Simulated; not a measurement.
The reference is AgI in the zinc blende structure (space group F-43m, No. 216; a = 6.450 Å). Axes: x, y, z lie along the cube axes.

All numbers come from PBEsol (PAW; 420 eV plane waves; no SOC).

A first run, uniaxial strain ε_xx = −2.46 %, gives secant values C11 ≈ 40 GPa and C12 ≈ 35 GPa from its stress. A second run applies isotropic strain +2.37 %.

Problem. What does linear elasticity predict for the bulk modulus −ΔP/(ΔV/V₀) in the second run, and what does the run give?

Solution. Linear elasticity: (C11 + 2 C12)/3 = 37 GPa. The run gives 27 GPa; any difference comes from nonlinear terms at these strains and numerical noise.

Stability against distortions was not tested.
